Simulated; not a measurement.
# (Sb,Bi)2Se3: BiSbSe3

A 20-atom cell of (Sb,Bi)2Se3 started in the stibnite structure, site fractions Sb 0.500, Bi 0.500, short-range order +1.00 in the first shell of the mixed sites (0 is random, a negative value favours unlike neighbours), space group P2_1/m at the end, an ordered arrangement that its symmetry holds.

Values marked by level come from PBE+D3(BJ) (plane waves to 420 eV, PAW); PBE+D3(BJ) with spin-orbit coupling (plane waves to 420 eV, PAW). Geometries and values that name no level are of the first. Values not marked SOC have no spin–orbit coupling. The zone was searched for the band edges without spin–orbit coupling only, so the SOC gap is an upper bound, and the difference between the two gaps is not the effect of spin–orbit coupling alone. Its k-point mesh 6×2×2, Fermi–Dirac width 0.01 eV.

```
Item                                                                                                                                                                                                                          Result
--------------------------------------------------  --------------------------------------------------------------------------------------------------------------------------------------------------------------------------------
volume per atom                                                                                                                                                                                                             27.05 Å³
Bi–Se bonds                                                                                                                                                                             2.945 Å on average, from 2.758 to 3.120 (22)
Sb–Se bonds                                                                                                                                                                             2.892 Å on average, from 2.640 to 3.107 (22)
check of the structure type                         not passed: over a tenth of the atoms count other neighbours than the ideal type within 1.2 times their shortest bond (scaled by covalent radii), so no mixing enthalpy is given
PBE gap over the mesh and a search of the zone                                                                                                                                                                               0.83 eV
PBE+SOC gap over the mesh and listed points off it                                                                                                                                                                           0.67 eV
```

```yaml
crystal:
  lattice:
    - [0.00000, 4.05132, 0.00000]
    - [0.04530, 0.00000, 11.38102]
    - [11.73303, 0.00000, 0.04777]
  atoms:
    - { symbol: Bi, position: [0.75000, 0.03575, 0.16027] }
    - { symbol: Bi, position: [0.25000, 0.96425, 0.83973] }
    - { symbol: Sb, position: [0.25000, 0.54187, 0.34915] }
    - { symbol: Sb, position: [0.75000, 0.45813, 0.65085] }
    - { symbol: Bi, position: [0.25000, 0.33110, 0.01592] }
    - { symbol: Bi, position: [0.75000, 0.66890, 0.98408] }
    - { symbol: Sb, position: [0.75000, 0.82586, 0.48678] }
    - { symbol: Sb, position: [0.25000, 0.17414, 0.51322] }
    - { symbol: Se, position: [0.75000, 0.13617, 0.94558] }
    - { symbol: Se, position: [0.25000, 0.86383, 0.05442] }
    - { symbol: Se, position: [0.25000, 0.63105, 0.55620] }
    - { symbol: Se, position: [0.75000, 0.36895, 0.44380] }
    - { symbol: Se, position: [0.25000, 0.19861, 0.22468] }
    - { symbol: Se, position: [0.75000, 0.80139, 0.77532] }
    - { symbol: Se, position: [0.75000, 0.69991, 0.28822] }
    - { symbol: Se, position: [0.25000, 0.30009, 0.71178] }
    - { symbol: Se, position: [0.75000, 0.05651, 0.62202] }
    - { symbol: Se, position: [0.25000, 0.94349, 0.37798] }
    - { symbol: Se, position: [0.25000, 0.54988, 0.86597] }
    - { symbol: Se, position: [0.75000, 0.45012, 0.13403] }
```
